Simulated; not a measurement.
Al (fcc), Σ3 (110) twist. One Na atom replaces one Al atom in a bicrystal of 31 atoms (one solute to 35 Å² of one boundary, a high coverage); atoms relaxed, cell held. Energies count from the site farthest from both boundaries, which lies only 4.2 Å away; negative means that the solute is drawn to the site. The cell is neutral. k-points: Γ-centred 5×7×2 mesh; occupations: Fermi-Dirac, 0.10 eV; spin polarisation not allowed. Scalar-relativistic, no spin-orbit coupling.

Sites tried, by distance from the nearest boundary plane (Å): 0.09, 0.09, 0.14, 1.34.

Task: Does Na segregate by the program with PBE, and with what energy at each site?

Result: 0.09 Å: -0.68 eV; 0.09 Å: -0.68 eV; 0.14 Å: 0.95 eV; 1.34 Å: 1.61 eV. The most favoured site tried binds it by 0.68 eV.
